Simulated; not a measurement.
The parent structure is BN in the h-BN type structure (space group P6_3/mmc, No. 194; a = 2.5058 Å, c = 6.6162 Å; layered, stacked along the Cartesian z axis). Axes: x lies along a and z along c of the hexagonal cell.

Levels (PAW, earlier PAW set): PBE-D3(BJ) (420 eV, without spin-orbit coupling); r2SCAN (500 eV, without spin-orbit coupling).

Its gap is 4.24 eV with PBE-D3(BJ) and 4.79 eV with r2SCAN.

It is then changed as follows: the cell is compressed by 5.33 % along y with no lateral relaxation, atoms relaxed at fixed cell.

With PBE-D3(BJ) the gap becomes 4.19 eV.

If the r2SCAN correction stayed the same, what would the r2SCAN gap be, and what does the r2SCAN run give?

A rigid correction of +0.55 eV gives 4.74 eV. The r2SCAN run gives 4.73 eV, so the two effects roughly add.

Single points use the geometry relaxed with PBE-D3(BJ). The cells carry an imposed strain or load. No phonon test of stability was made.
